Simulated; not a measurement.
Response to strain in SnS2

Consider SnS₂ in the CdI2 type structure (space group P-3m1, No. 164; a = 3.661 Å, c = 5.964 Å; layered, stacked along the Cartesian z axis). Axes: x lies along a and z along c of the hexagonal cell.

Strains are applied to the cell and any free atomic positions relax; under biaxial strain the out-of-plane vector relaxes too; under stress the whole cell relaxes.

Computed with r2SCAN+rVV10, without spin-orbit coupling.

Notes on the quantities. pressure: mean of the normal stresses, compression positive.

```tsv
case	pressure	gap character	band gap	shortest interatomic distance
base	0.00 GPa	indirect, Γ → L–M (33 % along)	1.76 eV	2.571 Å
biaxial strain −4.10 %, plane normal [001], relaxed out of plane	5.30 GPa	indirect, k = (0, 0.100, 0.167) in the run's primitive reciprocal basis → L–M (17 % along)	1.68 eV	2.531 Å
biaxial strain −3.86 %, plane normal [001], relaxed out of plane	4.94 GPa	indirect, k = (0, 0.100, 0.167) in the run's primitive reciprocal basis → L–M (17 % along)	1.69 eV	2.534 Å
biaxial strain +2.30 %, plane normal [001], relaxed out of plane	-2.25 GPa	–	[?]	2.595 Å
biaxial strain +4.81 %, plane normal [001], relaxed out of plane	[?]	direct at Γ	1.04 eV	2.621 Å
uniaxial strain ε_xx = −0.84 %	0.53 GPa	indirect, k = (0.100, 0.100, 0) in the run's primitive reciprocal basis → k = (-1/2, 0, 1/3) in the run's primitive reciprocal basis	1.76 eV	2.564 Å
uniaxial strain ε_yy = −1.62 %	1.05 GPa	indirect, Γ–C (27 % along) → k = (0, -1/2, 1/3) in the run's primitive reciprocal basis	1.71 eV	2.550 Å
uniaxial stress, 8 GPa tension along x	–	indirect, Γ → k = (0, -1/2, 0.167) in the run's primitive reciprocal basis	0.80 eV	2.503 Å
uniaxial stress, 2 GPa tension along x	–	indirect, Γ–C (20 % along) → k = (0, -1/2, 1/3) in the run's primitive reciprocal basis	1.58 eV	2.560 Å
tensor shear ε_xy = +3.91 %	0.32 GPa	indirect, k = (0.200, 0, 0.167) in the run's primitive reciprocal basis → k = (-1/2, -1/2, 1/3) in the run's primitive reciprocal basis	1.36 eV	2.519 Å
```

Complete the table.


- biaxial strain +2.30 %, plane normal [001], relaxed out of plane, band gap: 1.49 eV
- biaxial strain +4.81 %, plane normal [001], relaxed out of plane, pressure: -4.24 GPa

Gaps are read on the SCF mesh and a high-symmetry path. Stability under load was not tested beyond the relaxation. Labels are those of the standard path for the cell's own space group.
